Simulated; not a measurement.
Start of a relaxation of (GaAs)4/(InAs)10 zinc blende (001) superlattice on GaAs:

```yaml
crystal:
  lattice:
    - [4.06417, 0.00000, 0.00000]
    - [0.00000, 4.06417, 0.00000]
    - [0.00000, 0.00000, 43.92697]
  atoms:
    - { symbol: Ga, position: [0.00000, 0.00000, 0.00000] }
    - { symbol: As, position: [0.50000, 0.00000, 0.03268] }
    - { symbol: Ga, position: [0.50000, 0.50000, 0.06536] }
    - { symbol: As, position: [0.00000, 0.50000, 0.09803] }
    - { symbol: Ga, position: [0.00000, 0.00000, 0.13071] }
    - { symbol: As, position: [0.50000, 0.00000, 0.16339] }
    - { symbol: Ga, position: [0.50000, 0.50000, 0.19607] }
    - { symbol: As, position: [0.00000, 0.50000, 0.22875] }
    - { symbol: In, position: [0.00000, 0.00000, 0.26567] }
    - { symbol: As, position: [0.50000, 0.00000, 0.30260] }
    - { symbol: In, position: [0.50000, 0.50000, 0.33953] }
    - { symbol: As, position: [0.00000, 0.50000, 0.37646] }
    - { symbol: In, position: [0.00000, 0.00000, 0.41339] }
    - { symbol: As, position: [0.50000, 0.00000, 0.45032] }
    - { symbol: In, position: [0.50000, 0.50000, 0.48725] }
    - { symbol: As, position: [0.00000, 0.50000, 0.52418] }
    - { symbol: In, position: [0.00000, 0.00000, 0.56110] }
    - { symbol: As, position: [0.50000, 0.00000, 0.59803] }
    - { symbol: In, position: [0.50000, 0.50000, 0.63496] }
    - { symbol: As, position: [0.00000, 0.50000, 0.67189] }
    - { symbol: In, position: [0.00000, 0.00000, 0.70882] }
    - { symbol: As, position: [0.50000, 0.00000, 0.74575] }
    - { symbol: In, position: [0.50000, 0.50000, 0.78268] }
    - { symbol: As, position: [0.00000, 0.50000, 0.81961] }
    - { symbol: In, position: [0.00000, 0.00000, 0.85654] }
    - { symbol: As, position: [0.50000, 0.00000, 0.89346] }
    - { symbol: In, position: [0.50000, 0.50000, 0.93039] }
    - { symbol: As, position: [0.00000, 0.50000, 0.96732] }
```

Computed with PBE (plane waves to 420 eV, PAW). Scalar-relativistic, without spin–orbit coupling. Its k-point mesh 8×8×1, Fermi–Dirac width 0.01 eV.

Held fixed: cell quantities a, b, angles; free forces relaxed under 0.02 eV/Å.

**Question.** What does it relax into, and how much energy is released?

**Answer.** The energy falls by 0.095 eV, and the end has space group P-4m2, which the start had and the run cannot lower.

```yaml
crystal:
  lattice:
    - [4.06417, 0.00000, 0.00000]
    - [0.00000, 4.06417, 0.00000]
    - [0.00000, 0.00000, 44.67112]
  atoms:
    - { symbol: Ga, position: [0.00000, 0.00000, 0.00147] }
    - { symbol: As, position: [0.50000, 0.00000, 0.03370] }
    - { symbol: Ga, position: [0.50000, 0.50000, 0.06587] }
    - { symbol: As, position: [0.00000, 0.50000, 0.09803] }
    - { symbol: Ga, position: [0.00000, 0.00000, 0.13020] }
    - { symbol: As, position: [0.50000, 0.00000, 0.16237] }
    - { symbol: Ga, position: [0.50000, 0.50000, 0.19459] }
    - { symbol: As, position: [0.00000, 0.50000, 0.22647] }
    - { symbol: In, position: [0.00000, 0.00000, 0.26386] }
    - { symbol: As, position: [0.50000, 0.00000, 0.30095] }
    - { symbol: In, position: [0.50000, 0.50000, 0.33807] }
    - { symbol: As, position: [0.00000, 0.50000, 0.37522] }
    - { symbol: In, position: [0.00000, 0.00000, 0.41235] }
    - { symbol: As, position: [0.50000, 0.00000, 0.44950] }
    - { symbol: In, position: [0.50000, 0.50000, 0.48663] }
    - { symbol: As, position: [0.00000, 0.50000, 0.52377] }
    - { symbol: In, position: [0.00000, 0.00000, 0.56090] }
    - { symbol: As, position: [0.50000, 0.00000, 0.59803] }
    - { symbol: In, position: [0.50000, 0.50000, 0.63517] }
    - { symbol: As, position: [0.00000, 0.50000, 0.67230] }
    - { symbol: In, position: [0.00000, 0.00000, 0.70944] }
    - { symbol: As, position: [0.50000, 0.00000, 0.74657] }
    - { symbol: In, position: [0.50000, 0.50000, 0.78372] }
    - { symbol: As, position: [0.00000, 0.50000, 0.82085] }
    - { symbol: In, position: [0.00000, 0.00000, 0.85800] }
    - { symbol: As, position: [0.50000, 0.00000, 0.89512] }
    - { symbol: In, position: [0.50000, 0.50000, 0.93220] }
    - { symbol: As, position: [0.00000, 0.50000, 0.96960] }
```
